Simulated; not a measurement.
# PbTiO3, response to strain

Base system: PbTiO₃ in the cubic perovskite structure (space group Pm-3m, No. 221).

```xyz
5
Lattice="3.9195 0.0000 0.0000 0.0000 3.9195 0.0000 0.0000 0.0000 3.9195" Properties=species:S:1:pos:R:3 pbc="T T T"
Pb     0.0000     0.0000     0.0000
Ti     1.9598     1.9598     1.9598
O      0.0000     1.9598     1.9598
O      1.9598     1.9598     0.0000
O      1.9598     0.0000     1.9598
```

Cartesian axes are those of the cell as printed.

Strains are applied to the cell and any free atomic positions relax; under biaxial strain the out-of-plane vector relaxes too; under stress the whole cell relaxes.

Method: DFT with PBEsol, PAW potentials and a 420 eV plane-wave cutoff, no SOC, earlier PAW set.

Notes on the quantities. energy relative to the base: free energy F.

```json
[
 {"case": "base", "hole mass": "0.22 mₑ along k, 0.74 mₑ across (at X)", "volume per atom": "12.04 Å³", "band gap": "1.58 eV", "gap character": "direct at X", "energy relative to the base": "0 meV/atom"},
 {"case": "biaxial strain −3.61 %, plane normal [001], relaxed out of plane", "hole mass": "–", "volume per atom": "11.55 Å³", "band gap": "1.33 eV", "gap character": "indirect, X → Γ", "energy relative to the base": "+38 meV/atom"},
 {"case": "biaxial strain −2.78 %, plane normal [110], relaxed out of plane", "hole mass": "–", "volume per atom": "11.64 Å³", "band gap": "1.30 eV", "gap character": "direct at Z", "energy relative to the base": "+22 meV/atom"},
 {"case": "isotropic strain −2.62 %", "hole mass": "___", "volume per atom": "11.12 Å³", "band gap": "1.43 eV", "gap character": "direct at X", "energy relative to the base": "___"},
 {"case": "uniaxial strain ε_xx = −2.48 %", "hole mass": "0.20 mₑ along k, 0.67 mₑ across (at X)", "volume per atom": "11.74 Å³", "band gap": "1.43 eV", "gap character": "indirect, Z → Γ", "energy relative to the base": "+8.1 meV/atom"},
 {"case": "uniaxial strain ε_yy = +0.78 %", "hole mass": "0.72 mₑ along x, 0.76 mₑ along y, 0.22 mₑ along z (at X)", "volume per atom": "12.14 Å³", "band gap": "1.57 eV", "gap character": "indirect, X → Γ", "energy relative to the base": "+0.7 meV/atom"},
 {"case": "uniaxial strain ε_zz = −0.68 %", "hole mass": "0.22 mₑ along k, 0.72 mₑ across (at X)", "volume per atom": "11.96 Å³", "band gap": "1.54 eV", "gap character": "direct at Z", "energy relative to the base": "+0.6 meV/atom"},
 {"case": "tensor shear ε_yz = +0.60 %", "hole mass": "0.22 mₑ along k, 0.75 mₑ across (at X)", "volume per atom": "12.04 Å³", "band gap": "1.57 eV", "gap character": "indirect, S → Γ", "energy relative to the base": "+0.6 meV/atom"},
 {"case": "uniaxial stress, 5 GPa tension along x", "hole mass": "0.80 mₑ along x, 0.65 mₑ along y, 0.21 mₑ along z (at X)", "volume per atom": "12.17 Å³", "band gap": "1.52 eV", "gap character": "indirect, X → Γ", "energy relative to the base": "+4.4 meV/atom"}
]
```

Task: What belongs in the blanks?

Result: 
- isotropic strain −2.62 %, hole mass: 0.19 mₑ along k, 0.71 mₑ across (at X)
- isotropic strain −2.62 %, energy relative to the base: +49 meV/atom

Spin-orbit coupling, missing from the scalar runs, can matter with Pb. Masses are band curvatures over ±0.01 Å⁻¹ around the edge. Along k means along the line from Γ to the band edge. Stability under load was not tested beyond the relaxation. All final runs are without spin polarisation. Many cubic perovskites are stable only at high temperature; tilts and polar distortions were not tested. This is not the structure that PbTiO3 has at room temperature and ambient pressure. k-point labels follow each cell's own Brillouin zone.
